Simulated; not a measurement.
**What Nb → Mo does to KNbO3**

Base system: KNbO3 in the cubic perovskite structure (space group Pm-3m, No. 221; a = 3.986 Å).

Perturbation: every Nb is replaced by Mo; the structure is relaxed again.

Method: DFT with PBEsol, PAW potentials and a 420 eV plane-wave cutoff, spin-orbit coupling left out. k-mesh 12×12×12 (Γ-centred); smearing 0.05 eV (Fermi–Dirac), for the changed cell.

The density grows by 0.39 g/cm³ (4.72 g/cm³ → 5.11 g/cm³) and the lattice parameter a falls by 0.0818 Å (3.986 Å → 3.905 Å). The space group remains Pm-3m (No. 221) and the shortest interatomic distance shrinks by 0.041 Å to 1.952 Å. The band gap changes from 1.53 eV to zero.

Final structure:

```
CELL_PARAMETERS angstrom
      3.90473     0.00000     0.00000
      0.00000     3.90473     0.00000
      0.00000     0.00000     3.90473
ATOMIC_POSITIONS crystal
  K  0.00000 0.00000 0.00000
  Mo 0.50000 0.50000 0.50000
  O  0.00000 0.50000 0.50000
  O  0.50000 0.50000 0.00000
  O  0.50000 0.00000 0.50000
```

Stability against distortions was not tested. For KMoO3 in this form, whether it has been made was not checked. No Hubbard U is applied, and correlation can decide whether such a compound is a metal. All final runs are without spin polarisation. An odd electron count without spin: KMoO3. Many cubic perovskites are stable only at high temperature; tilts and polar distortions were not tested. This is not the structure that KNbO3 has at room temperature and ambient pressure.
